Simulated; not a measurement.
TiS2: biaxial strain +0.23 %, plane normal [001], relaxed out of plane

Start from TiS2 in the CdI2 type structure (space group P-3m1, No. 164; a = 3.410 Å, c = 5.741 Å; layered, stacked along the Cartesian z axis). Axes: x lies along a and z along c of the hexagonal cell.

It is then changed as follows: biaxial strain +0.23 %, plane normal [001], relaxed out of plane (Cartesian); in-plane vectors clamped, the third vector and the atoms free.

Method: r2SCAN+rVV10, PAW, cutoff 500 eV, spin-orbit coupling left out. Settings: 16×16×8 k-points, 0.05 eV Fermi–Dirac smearing.

- Volume per atom = 19.34 Å³ (base 19.27 Å³)
- Space group = P-3m1 (No. 164) (base P-3m1 (No. 164))
- Shortest interatomic distance = 2.421 Å (base 2.419 Å)
- Band gap = 0.16 eV (base 0.13 eV)
- Gap character = indirect, Γ → L (base indirect, Γ → L)
- Width of the top valence band = 2.61 eV (base 2.64 eV)
- Valence-band top at Γ (three highest levels, from the VBM) = 0.00, 0.00, -0.11 eV (base 0.00, 0.00, -0.15 eV)
- Out-of-plane strain = -0.11 %
- Mean in-plane stress (compression positive) = -0.4 GPa

No phonon test of stability was made. The final runs are not spin-polarised. The zero or small gap of TiS2 can change with the level of theory.
